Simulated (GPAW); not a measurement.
Input and output of a self-consistent single point for Al (Fm-3m, 1 atom in the cell) (GPAW).

Level of theory: PBEsol, GPAW PAW datasets PBEsol (made by gpaw-setup) (plane waves; GPAW).

The change in words: lattice scaled by 0.98; kpts: 14 14 14 → 18 18 18; occupations.width: 0.1 eV → 0.05 eV. Reference geometry:
```
Al
1.0
    0.00000     2.03107     2.03107
    2.03107     0.00000     2.03107
    2.03107     2.03107     0.00000
Al
1
Direct
  0.00000   0.00000   0.00000
```

Reference input (self-consistent single point, DFT PBEsol, plane waves, GPAW PAW datasets PBEsol (made by gpaw-setup)): mode = pw; ecut = 600 eV; xc = PBEsol; kpts = 14 14 14; mesh shift (steps) = 0 0 0; occupations.name = methfessel-paxton; occupations.width = 0.1 eV; occupations.order = 0; nbands = -5; convergence.forces = 0.001 eV/Å; symmetry.symmorphic = false; symmetry.tolerance = 0.0005. This run's input differs from it in these lines:

```diff
@@ -5,5 +5,5 @@
 atoms = Atoms(['Al'],
-              cell=[[0.000000, 2.031075, 2.031075],
-                    [2.031075, 0.000000, 2.031075],
-                    [2.031075, 2.031075, 0.000000]],
+              cell=[[0.000000, 1.990453, 1.990453],
+                    [1.990453, 0.000000, 1.990453],
+                    [1.990453, 1.990453, 0.000000]],
               positions=[[0.000000, 0.000000, 0.000000]],
@@ -13,4 +13,4 @@
             xc='PBEsol',
-            kpts={'size': (14, 14, 14), 'gamma': True},
-            occupations={'name': 'methfessel-paxton', 'width': 0.1, 'order': 0},
+            kpts={'size': (18, 18, 18), 'gamma': True},
+            occupations={'name': 'methfessel-paxton', 'width': 0.05, 'order': 0},
             nbands=-5,
```

Output (repeated stretches shortened):

```
     iter     time        total  log10-change:
                         energy   eigst   dens  force
iter:   1 --:--:--    -4.079695
iter:   2 --:--:--    -4.080124   -2.86  -0.94
iter:   3 --:--:--    -4.079988c  -2.75  -0.96
iter:   4 --:--:--    -4.079544c  -5.35  -1.83
iter:   5 --:--:--    -4.079545c  -7.35  -2.36
iter:   6 --:--:--    -4.079657c  -5.39  -2.36
iter:   7 --:--:--    -4.079659c  -6.78  -2.82
iter:   8 --:--:--    -4.079664c  -7.06  -2.94
iter:   9 --:--:--    -4.079664c  -6.80  -3.27
iter:  10 --:--:--    -4.079664c  -9.04c -4.09c
iter:  11 --:--:--    -4.079664c  -8.87c -4.16c -24.59c
Converged after 11 iterations.

Dipole moment: (0.000000, 0.000000, 0.000000) |e|*Ang

Energy contributions relative to reference atoms: (reference = -6590.127727)

Kinetic:         +5.596635
Potential:       -3.253698
External:        +0.000000
XC:              -6.413899
Entropy (-ST):   -0.000904
Local:           -0.008250
SIC:             +0.000000
--------------------------
Free energy:     -4.080116
Extrapolated:    -4.079664

Showing only first 2 kpts
 Kpt  Band  Eigenvalues  Occupancy
  0     0     -3.90658    2.00000
  0     1     20.41605    0.00000
  0     2     20.41606    0.00000

  1     0     -3.79133    2.00000
  1     1     19.44008    0.00000
  1     2     19.44008    0.00000

Fermi level: 7.53179

No gap
No difference between direct/indirect transitions
Energy (eV): -4.079664

Forces in eV/Ang:
  0 Al    0.00000    0.00000    0.00000

Stress tensor:
    -0.014669    -0.000000    -0.000000
    -0.000000    -0.014669    -0.000000
    -0.000000    -0.000000    -0.014669
Stress (GPa, Voigt): [-2.3502 -2.3502 -2.3502 -0.     -0.     -0.    ]
```

The run converged in 11 iterations. GPAW prints stress with tension positive. Against the reference run the free energy drops by 5.4 meV/atom and the pressure goes from -2.74 to 2.35 GPa. The energy difference isn't that of compression alone: the denser k-mesh and narrower smearing shift it too, by amounts that can matter at a few meV/atom.

The starting cell has typed, rounded lattice constants, without a prior relaxation at this level. Its lattice was rescaled by up to half a per cent. For this run, on top of that: lattice scaled by 0.98.
